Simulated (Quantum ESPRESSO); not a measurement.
Quantum ESPRESSO is run on MoSe₂ (P6_3/mmc, 6 atoms in the cell), and the run fails. The aim is a self-consistent single point with DFT, PBE, plane waves, PSlibrary PAW (PBE) pseudopotentials.

Cell that was meant: a = 3.2938 Å, b = 3.2938 Å, c = 13.7621 Å, α = 90.00°, β = 90.00°, γ = 120.00°.

Part of the input:

```fortran
    ecutwfc = 55,
    ecutrho = 330,
    occupations = 'smearing',
    smearing = gaussian,
    degauss = 0.00147,
/
&electrons
```

Output (repeated stretches shortened):

```
     This program is part of the open-source Quantum ESPRESSO suite
     for quantum simulation of materials; please cite

 %%%%%%%%%%%%%%%%%%%%%%%%%%%%%%%%%%%%%%%%%%%%%%%%%%%%%%%%%%%%%%%%%%%%%%%%%%%%%%
     Error in routine  read_namelists (1):
      bad line in namelist &system: "    degauss = 0.00147," (error could be in the previous line)
 %%%%%%%%%%%%%%%%%%%%%%%%%%%%%%%%%%%%%%%%%%%%%%%%%%%%%%%%%%%%%%%%%%%%%%%%%%%%%%

     stopping ...
```

Q: Read the log: what does the program object to, and what is the fix?

A: The fault is a string without quotes in a namelist. Fortran namelists need character values in quotes. To fix it, quote the value. The program stopped before any SCF iteration.

An input that runs soundly differs in these lines (not the only fix; some lines may just follow from the change or write a value another way):
```diff
-    smearing = gaussian,
+    smearing = 'gaussian',
```

With that input, the run converged in 10 iterations: free energy E − TS -20210.1487 eV; pressure 4.83 GPa; largest force (vector length) 0.714 eV/Å (DFT, PBE, plane waves, PSlibrary PAW (PBE) pseudopotentials).

On the sound input: the starting cell comes from a database of computed structures (which also holds hypothetical and non-ambient phases and stackings), without a prior relaxation at this level. Its lattice was rescaled by a random factor within 2.5 % of one. The Mo atoms of the two layers lie directly above each other, unlike in the usual 2H stacking of MoSe₂ (Mo above Se), which has the same space group. Spin polarisation is off. With a pressure of about 5 GPa the cell is away from its equilibrium volume at this level.
